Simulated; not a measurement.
BeTe under load (space group R3m), PBEsol with spin-orbit coupling, rigid bands run with an electronic-structure code. Condition of this run: uniaxial stress along [111] of -1 GPa (compression positive) (the target of the relaxation). Band gap 1.52 eV, N_c = 2.36e19 cm⁻³ and N_v = 6.73e18 cm⁻³ at 300 K, conductivity masses of 0.365 mₑ (electrons) and 0.378 mₑ (holes). Take k_BT = 0.02585 eV.

Task: A film of it is 2 nm thick. Estimate the confinement energies in an infinite well.

Result: ħ²π²/(2m t²) = 0.376 eV·nm²/(m/mₑ × t²) gives 258 meV for electrons and 249 meV for holes, so the gap would widen to about 2.03 eV. Finite barriers and nonparabolic bands lower this, and with several valleys or bands the heaviest mass along the normal sets the lowest level, not this average.

Task: What thermal injection velocity √(2k_BT/πm) limits a ballistic channel?

Result: 8.91e6 cm/s for electrons and 8.75e6 cm/s for holes, a ratio of √(m_h/m_e) = 1.02, for dilute carriers.

Task: What built-in voltage has an abrupt junction with N_A = 1e16 and N_D = 1e18 cm⁻³, all dopants ionised?

Result: V_bi = E_g/e − (k_BT/e) ln(N_c N_v/(N_A N_D)) = 1.52 − 0.02585 × 9.67 = 1.27 V, for the computed gap.

Rigid bands with the computed gap; masses take one relaxation time for all states.
